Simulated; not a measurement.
A periodic model of amorphous Si16La2O35 on rock-salt TiN (001): The frame is taken from a snapshot of dynamics held at 300 K (mean kinetic temperature of the stretch 305 K), run with the CHGNet potential and a short-range wall. O and N atoms were pushed apart under 1.9 Å during the dynamics, to hinder bonds among them. The film was packed at a set density and make-up, and crystal atoms are held in the hot stages. The stretch lasted under a few ps.

```yaml
crystal:
  lattice:
    - [9.00904, 0.00000, 0.00000]
    - [0.00000, 9.00904, 0.00000]
    - [0.00000, 0.00000, 18.53526]
  atoms:
    - { symbol: N, position: [0.17595, 0.16154, 0.01804] }
    - { symbol: N, position: [0.18266, 0.49279, 0.02055] }
    - { symbol: N, position: [0.15110, 0.83444, 0.97221] }
    - { symbol: N, position: [0.51814, 0.15532, 0.01834] }
    - { symbol: N, position: [0.51124, 0.48861, 0.01518] }
    - { symbol: N, position: [0.50734, 0.83381, 0.01360] }
    - { symbol: N, position: [0.85491, 0.14483, 0.01684] }
    - { symbol: N, position: [0.84699, 0.48398, 0.01980] }
    - { symbol: N, position: [0.84935, 0.81527, 0.01810] }
    - { symbol: N, position: [0.00810, 0.99267, 0.13390] }
    - { symbol: N, position: [0.01036, 0.33540, 0.13402] }
    - { symbol: N, position: [0.01117, 0.65348, 0.13462] }
    - { symbol: N, position: [0.33975, 0.99632, 0.12778] }
    - { symbol: N, position: [0.34901, 0.31833, 0.12712] }
    - { symbol: N, position: [0.34228, 0.66195, 0.13103] }
    - { symbol: N, position: [0.67410, 0.98034, 0.12626] }
    - { symbol: N, position: [0.66760, 0.32030, 0.12490] }
    - { symbol: N, position: [0.66360, 0.65559, 0.12323] }
    - { symbol: N, position: [0.18046, 0.16001, 0.25071] }
    - { symbol: N, position: [0.17749, 0.49235, 0.24568] }
    - { symbol: N, position: [0.18442, 0.81449, 0.24707] }
    - { symbol: N, position: [0.52035, 0.15708, 0.24214] }
    - { symbol: N, position: [0.51315, 0.49964, 0.25051] }
    - { symbol: N, position: [0.51951, 0.82389, 0.24517] }
    - { symbol: N, position: [0.84251, 0.16587, 0.23892] }
    - { symbol: N, position: [0.83958, 0.48913, 0.24532] }
    - { symbol: N, position: [0.83418, 0.82506, 0.24305] }
    - { symbol: N, position: [0.01127, 0.99611, 0.36181] }
    - { symbol: N, position: [0.00600, 0.32717, 0.36261] }
    - { symbol: N, position: [0.00409, 0.65915, 0.35312] }
    - { symbol: N, position: [0.35152, 0.99633, 0.35337] }
    - { symbol: N, position: [0.34067, 0.33207, 0.35496] }
    - { symbol: N, position: [0.33123, 0.66975, 0.35695] }
    - { symbol: N, position: [0.67031, 0.99910, 0.35499] }
    - { symbol: N, position: [0.66502, 0.31932, 0.35532] }
    - { symbol: N, position: [0.67673, 0.66725, 0.35897] }
    - { symbol: Ti, position: [0.01317, 0.98316, 0.02533] }
    - { symbol: Ti, position: [0.02676, 0.32719, 0.02471] }
    - { symbol: Ti, position: [0.01276, 0.66028, 0.02303] }
    - { symbol: Ti, position: [0.34618, 0.00804, 0.00741] }
    - { symbol: Ti, position: [0.34543, 0.32423, 0.01545] }
    - { symbol: Ti, position: [0.35706, 0.65985, 0.02015] }
    - { symbol: Ti, position: [0.67772, 0.98885, 0.01845] }
    - { symbol: Ti, position: [0.67431, 0.34049, 0.01157] }
    - { symbol: Ti, position: [0.68396, 0.66019, 0.00763] }
    - { symbol: Ti, position: [0.18593, 0.15246, 0.13445] }
    - { symbol: Ti, position: [0.18551, 0.48943, 0.12975] }
    - { symbol: Ti, position: [0.18291, 0.83736, 0.14003] }
    - { symbol: Ti, position: [0.50767, 0.15429, 0.13114] }
    - { symbol: Ti, position: [0.49321, 0.48650, 0.13405] }
    - { symbol: Ti, position: [0.50802, 0.82030, 0.12619] }
    - { symbol: Ti, position: [0.84284, 0.16420, 0.13308] }
    - { symbol: Ti, position: [0.83835, 0.49620, 0.13315] }
    - { symbol: Ti, position: [0.84744, 0.80263, 0.13279] }
    - { symbol: Ti, position: [0.01430, 0.99952, 0.24513] }
    - { symbol: Ti, position: [0.00775, 0.34142, 0.24958] }
    - { symbol: Ti, position: [0.01115, 0.64651, 0.24428] }
    - { symbol: Ti, position: [0.34406, 0.98721, 0.24468] }
    - { symbol: Ti, position: [0.33376, 0.33363, 0.24478] }
    - { symbol: Ti, position: [0.35168, 0.64893, 0.25471] }
    - { symbol: Ti, position: [0.68063, 0.99048, 0.23941] }
    - { symbol: Ti, position: [0.66762, 0.34142, 0.23949] }
    - { symbol: Ti, position: [0.67089, 0.65658, 0.24105] }
    - { symbol: Ti, position: [0.19255, 0.17075, 0.35707] }
    - { symbol: Ti, position: [0.18026, 0.48414, 0.36486] }
    - { symbol: Ti, position: [0.16782, 0.82714, 0.36124] }
    - { symbol: Ti, position: [0.50929, 0.17198, 0.35011] }
    - { symbol: Ti, position: [0.50340, 0.48796, 0.36492] }
    - { symbol: Ti, position: [0.50066, 0.83682, 0.35882] }
    - { symbol: Ti, position: [0.82763, 0.16140, 0.34773] }
    - { symbol: Ti, position: [0.82215, 0.48958, 0.35752] }
    - { symbol: Ti, position: [0.82710, 0.83741, 0.35166] }
    - { symbol: Si, position: [0.18876, 0.65574, 0.53013] }
    - { symbol: Si, position: [0.22098, 0.05270, 0.61961] }
    - { symbol: Si, position: [0.59252, 0.69584, 0.82714] }
    - { symbol: Si, position: [0.04763, 0.39390, 0.83129] }
    - { symbol: Si, position: [0.66355, 0.50115, 0.53072] }
    - { symbol: Si, position: [0.42245, 0.20107, 0.71041] }
    - { symbol: Si, position: [0.14254, 0.74590, 0.67663] }
    - { symbol: Si, position: [0.89348, 0.67614, 0.78699] }
    - { symbol: Si, position: [0.97497, 0.19481, 0.70357] }
    - { symbol: Si, position: [0.70675, 0.26336, 0.63928] }
    - { symbol: Si, position: [0.15222, 0.99328, 0.50479] }
    - { symbol: Si, position: [0.32152, 0.50783, 0.76863] }
    - { symbol: Si, position: [0.07558, 0.86974, 0.89100] }
    - { symbol: Si, position: [0.36711, 0.96464, 0.83630] }
    - { symbol: Si, position: [0.50687, 0.71844, 0.51106] }
    - { symbol: Si, position: [0.87815, 0.16526, 0.92336] }
    - { symbol: La, position: [0.98476, 0.27798, 0.50677] }
    - { symbol: La, position: [0.81471, 0.90283, 0.61223] }
    - { symbol: O, position: [0.72373, 0.71238, 0.76626] }
    - { symbol: O, position: [0.15216, 0.50974, 0.47802] }
    - { symbol: O, position: [0.91150, 0.50322, 0.80356] }
    - { symbol: O, position: [0.86419, 0.33193, 0.67321] }
    - { symbol: O, position: [0.71660, 0.20636, 0.89892] }
    - { symbol: O, position: [0.74204, 0.14829, 0.57603] }
    - { symbol: O, position: [0.10565, 0.18794, 0.64368] }
    - { symbol: O, position: [0.35794, 0.68280, 0.56096] }
    - { symbol: O, position: [0.96680, 0.00884, 0.52131] }
    - { symbol: O, position: [0.68009, 0.66020, 0.90321] }
    - { symbol: O, position: [0.16320, 0.81390, 0.47600] }
    - { symbol: O, position: [0.18760, 0.14081, 0.46150] }
    - { symbol: O, position: [0.35151, 0.36828, 0.71812] }
    - { symbol: O, position: [0.07153, 0.69127, 0.59706] }
    - { symbol: O, position: [0.50261, 0.85247, 0.82618] }
    - { symbol: O, position: [0.37365, 0.09874, 0.77624] }
    - { symbol: O, position: [0.51814, 0.86814, 0.46798] }
    - { symbol: O, position: [0.48286, 0.55258, 0.80318] }
    - { symbol: O, position: [0.37715, 0.14136, 0.63097] }
    - { symbol: O, position: [0.98701, 0.73241, 0.71790] }
    - { symbol: O, position: [0.06248, 0.25888, 0.77480] }
    - { symbol: O, position: [0.65731, 0.68288, 0.56279] }
    - { symbol: O, position: [0.60757, 0.39622, 0.59614] }
    - { symbol: O, position: [0.51825, 0.53919, 0.47558] }
    - { symbol: O, position: [0.20140, 0.91386, 0.67859] }
    - { symbol: O, position: [0.97726, 0.02143, 0.89229] }
    - { symbol: O, position: [0.27076, 0.64605, 0.71269] }
    - { symbol: O, position: [0.88989, 0.04099, 0.71167] }
    - { symbol: O, position: [0.80643, 0.45975, 0.48622] }
    - { symbol: O, position: [0.95634, 0.74983, 0.86160] }
    - { symbol: O, position: [0.60613, 0.20851, 0.70740] }
    - { symbol: O, position: [0.37108, 0.04529, 0.91275] }
    - { symbol: O, position: [0.20836, 0.88150, 0.82502] }
    - { symbol: O, position: [0.99165, 0.30688, 0.90491] }
    - { symbol: O, position: [0.20676, 0.48452, 0.83612] }
```

The numbers are results of PBE, scalar-relativistic without spin-orbit coupling (plane waves to 420 eV, PAW), not measurements. Sampling: a 2×2×1 Γ-centred mesh; Fermi-Dirac width 0.1 eV; no spin polarisation.

Question: What static pressure (without the ions' kinetic part) does the frame have on this sampling and cutoff?

Answer: 0.93 GPa

Question: Give the forces on the atoms.

Answer: 
| atom | Fx | Fy | Fz |
|---|---|---|---|
| N1 | 0.24 | -0.20 | 0.18 |
| N2 | -0.04 | 0.20 | -1.39 |
| N3 | 0.61 | -0.87 | 0.70 |
| N4 | -0.26 | 0.76 | 0.25 |
| N5 | -0.33 | 0.53 | -0.50 |
| N6 | 0.15 | -0.72 | -0.10 |
| N7 | 0.58 | 0.92 | -0.51 |
| N8 | 0.10 | 0.80 | -0.52 |
| N9 | -0.31 | 0.83 | -0.04 |
| N10 | 0.14 | -0.21 | -0.41 |
| N11 | 0.17 | -1.06 | -0.42 |
| N12 | 0.88 | 0.09 | -1.29 |
| N13 | 0.97 | -0.87 | -0.05 |
| N14 | -0.98 | 0.27 | -0.09 |
| N15 | -0.13 | -0.12 | -0.29 |
| N16 | 0.75 | 1.00 | -0.18 |
| N17 | 0.85 | 0.60 | -0.09 |
| N18 | 1.04 | 0.05 | 0.68 |
| N19 | -0.36 | 0.15 | -1.32 |
| N20 | -0.04 | 0.34 | 0.82 |
| N21 | -0.93 | 1.25 | 0.45 |
| N22 | -1.28 | 0.47 | 0.63 |
| N23 | -1.00 | -1.10 | -0.39 |
| N24 | -1.46 | 0.26 | 0.10 |
| N25 | -0.14 | -0.16 | 1.62 |
| N26 | -0.29 | 0.78 | 0.56 |
| N27 | 1.21 | -0.11 | 0.96 |
| N28 | -0.82 | -0.40 | -0.52 |
| N29 | -0.22 | -0.10 | 0.92 |
| N30 | -0.13 | 0.36 | 0.91 |
| N31 | -1.03 | 0.23 | 0.89 |
| N32 | 0.64 | -0.19 | 1.68 |
| N33 | 1.09 | -0.79 | 2.00 |
| N34 | 0.44 | 0.03 | 0.17 |
| N35 | 0.89 | 1.45 | 0.99 |
| N36 | -0.18 | -0.18 | 0.21 |
| Ti37 | 0.31 | 0.03 | 0.92 |
| Ti38 | -0.05 | 0.80 | 0.29 |
| Ti39 | -0.14 | -0.83 | 0.38 |
| Ti40 | 0.25 | -0.54 | 1.35 |
| Ti41 | -0.02 | -0.01 | 1.63 |
| Ti42 | -0.59 | -0.71 | -0.05 |
| Ti43 | -0.95 | -0.67 | 1.06 |
| Ti44 | -0.61 | -1.26 | 0.66 |
| Ti45 | -0.19 | 0.02 | -0.16 |
| Ti46 | -0.85 | 0.82 | 0.15 |
| Ti47 | -0.82 | 0.68 | 0.44 |
| Ti48 | -0.46 | -1.48 | 0.01 |
| Ti49 | 0.02 | -0.18 | -0.30 |
| Ti50 | 2.09 | 0.68 | -0.81 |
| Ti51 | -0.20 | 0.46 | 0.58 |
| Ti52 | 0.35 | -0.42 | -0.64 |
| Ti53 | -0.31 | -0.68 | -0.59 |
| Ti54 | -0.91 | 2.01 | -0.36 |
| Ti55 | 0.02 | -0.57 | 0.01 |
| Ti56 | 0.30 | -1.90 | -0.47 |
| Ti57 | -0.08 | 1.21 | 0.75 |
| Ti58 | 0.31 | 0.20 | -0.42 |
| Ti59 | 1.15 | -0.68 | -0.86 |
| Ti60 | -0.98 | 1.26 | -2.32 |
| Ti61 | -0.65 | 0.06 | -0.40 |
| Ti62 | 0.34 | -1.22 | 0.41 |
| Ti63 | 0.71 | 0.36 | 0.68 |
| Ti64 | -1.18 | -1.17 | -0.94 |
| Ti65 | -1.40 | 1.36 | -0.55 |
| Ti66 | -0.76 | -0.26 | -2.10 |
| Ti67 | -0.06 | -1.73 | -1.03 |
| Ti68 | 0.47 | 0.75 | -1.59 |
| Ti69 | 1.03 | 0.12 | -0.54 |
| Ti70 | 1.12 | -0.33 | -0.45 |
| Ti71 | 1.15 | 0.55 | -0.24 |
| Ti72 | 1.18 | -0.89 | -0.73 |
| Si73 | -0.29 | 0.00 | -3.04 |
| Si74 | 0.47 | -0.34 | 0.52 |
| Si75 | -0.45 | -1.22 | 1.71 |
| Si76 | -1.50 | -0.19 | 0.10 |
| Si77 | -0.96 | 0.27 | 0.36 |
| Si78 | 1.51 | 1.08 | 0.89 |
| Si79 | 0.63 | -0.83 | 1.00 |
| Si80 | 0.42 | 0.36 | 1.80 |
| Si81 | -0.60 | 0.97 | 1.44 |
| Si82 | -0.98 | 1.13 | 0.12 |
| Si83 | -2.02 | -2.23 | 0.64 |
| Si84 | 1.66 | 1.86 | -0.28 |
| Si85 | 1.61 | -0.16 | -2.06 |
| Si86 | -0.59 | 1.17 | -0.16 |
| Si87 | -0.71 | -0.96 | -0.01 |
| Si88 | -0.37 | -0.44 | -1.09 |
| La89 | -0.48 | 1.01 | -0.38 |
| La90 | 0.11 | 1.02 | -0.04 |
| O91 | -0.19 | 0.37 | -0.86 |
| O92 | 0.46 | 1.29 | 2.18 |
| O93 | 1.05 | -1.56 | 0.07 |
| O94 | -0.15 | -0.55 | -0.54 |
| O95 | -0.64 | 0.20 | 0.04 |
| O96 | 0.46 | -1.04 | 0.10 |
| O97 | 0.35 | -0.22 | -1.53 |
| O98 | -0.55 | 0.39 | 0.10 |
| O99 | 1.00 | -0.66 | 0.52 |
| O100 | -1.30 | 0.22 | -1.12 |
| O101 | 0.58 | 0.05 | 0.72 |
| O102 | 1.05 | 0.62 | 0.91 |
| O103 | -0.11 | -1.09 | -0.33 |
| O104 | 1.02 | -0.19 | -0.19 |
| O105 | 0.69 | -0.85 | -0.43 |
| O106 | 0.03 | -0.25 | -0.22 |
| O107 | -0.21 | -0.54 | 0.75 |
| O108 | 0.08 | 1.18 | 0.27 |
| O109 | 0.00 | -1.00 | -0.44 |
| O110 | -0.86 | 0.27 | -0.07 |
| O111 | -0.23 | -0.36 | -0.67 |
| O112 | 0.18 | -0.15 | -0.09 |
| O113 | 0.97 | 0.01 | 0.44 |
| O114 | 0.55 | 0.37 | 0.56 |
| O115 | 0.10 | 0.90 | -1.32 |
| O116 | -0.72 | 1.21 | 0.92 |
| O117 | -0.20 | -1.16 | 0.44 |
| O118 | -0.23 | -0.43 | -0.73 |
| O119 | 0.47 | 0.16 | -0.21 |
| O120 | 0.06 | -0.31 | -0.60 |
| O121 | -0.62 | 0.07 | -0.21 |
| O122 | -0.12 | 0.13 | -1.64 |
| O123 | -1.28 | -0.39 | 1.04 |
| O124 | 1.21 | 1.15 | 0.27 |
| O125 | -0.80 | -0.50 | -0.03 |
(forces in eV/Å)
